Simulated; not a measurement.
Consider MgTe in the wurtzite structure (space group P6_3mc, No. 186).

```
MgTe
1.0
    4.60846     0.00000     0.00000
   -2.30423     3.99105     0.00000
    0.00000     0.00000     7.50071
Mg Te
2 2
Direct
  0.66667   0.33333   0.00081
  0.33333   0.66667   0.50081
  0.66667   0.33333   0.62439
  0.33333   0.66667   0.12439
```

Cartesian axes are those of the cell as printed.

Calculations: PBE/PAW, without spin-orbit coupling.

The change: the symmetric strain tensor [-0.0018 0.0053 -0.0101; 0.0053 -0.0140 0.0116; -0.0101 0.0116 0.0087]; the atoms relax in the strained cell.

Question: What happens to the energy relative to the base and stress?

Answer: The energy grows by 2.2 meV/atom; the stress (xx, yy, zz, yz, xz, xy; compression positive) is (0.27, 0.56, -0.13, -0.22, 0.20, -0.12) GPa.

Whether these cells are dynamically stable was not tested.
